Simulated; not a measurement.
**By hand: energy of the reaction between neutral defects in SiC (4H, P6₃mc)**

We look at the energy of the reaction between neutral defects in SiC (4H, P6₃mc). Reaction: cell B + Si (diamond) → cell A. The sign is products less reactants.

A: a supercell of 72 sites of SiC (4H, P6₃mc) with Mo off the lattice sites (6 Si at 2.20–2.50 Å and 6 C at 2.21–2.32 Å); spin state with PBE: run without spin.

B: a supercell of 72 sites of SiC (4H, P6₃mc) with Mo on a Si site (4 C at 2.03 Å); spin state with PBE: net moment 2.0 μB a cell.

Setting: static, neutral cells (PAW) whose structures rest at the PBE level. The program runs with its PAW set soft_1. Other levels take these structures. The lattices are those relaxed with PBE, so at other levels the solids can be strained. Larger cells are relaxed from a start prepared with the learned potential CHGNet, on a coarser mesh till forces fall under 0.03 eV/Å, which some starts already meet. A dispersion term (D3(BJ), or D4 for r2SCAN) was computed beside these levels and is taken off wherever the name lacks it. Spin states are those reached from the starting moments, not proven ground states. Cell A has symmetry P3m1 and got no random move, so less symmetric positions, which may lie lower, weren't tried.

Total energies of the cells in eV, at zero smearing width. They compare only within one column; the weights balance every element.

```csv
cell,atoms,weight,r2SCAN
A: SiC:Mo_i,73,+1,-37046.66637
B: SiC:Mo_Si,72,−1,-36412.51118
Si (diamond),2,−1/2,-1278.12992
```

r2SCAN: (-37046.66637) − (-36412.51118) − 1/2 × (-1278.12992) = 4.910 eV.

What follows from the r2SCAN value: Per mole of the reaction as written, 4.910 eV × 96.485 = 473.7 kJ.
